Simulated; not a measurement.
## Computed paths: interstitial H in AlRu (Pm-3m), neutral cell

System: interstitial H in AlRu (Pm-3m) (neutral cell). These are PBE, PAW (plane waves to 420 eV) values and carry that method's errors.

54-site cell at the relaxed PBE lattice, a 2×2×2 k-point mesh shifted by half a step, smearing 0.10 eV, spin-restricted, no finite-size correction. No zero-point or tunnelling terms. Sites that were not tried may lie lower.

Barriers: single points on a 3×3×3 k-point mesh shifted by half a step at the bands' geometries.

```tsv
Route	Start site over the lowest site run (eV)	Hop (Å)	Forward barrier (eV)	Backward barrier (eV)	Neighbours at the start	Neighbours at the saddle	Saddle order	Forward, on the band's own sampling (eV)
one H atom jumps by itself	0.00	1.19	0.19	0.19	2 Al at 1.84; 2 Ru at 1.69 Å	2 Al at 1.78; Ru at 1.69, 2 Ru at 2.11 Å	not checked, on a symmetry element	0.17
```

Paths come from CI-NEB runs.  A band can be held on a symmetry element, so unchecked saddle points there may be too high.
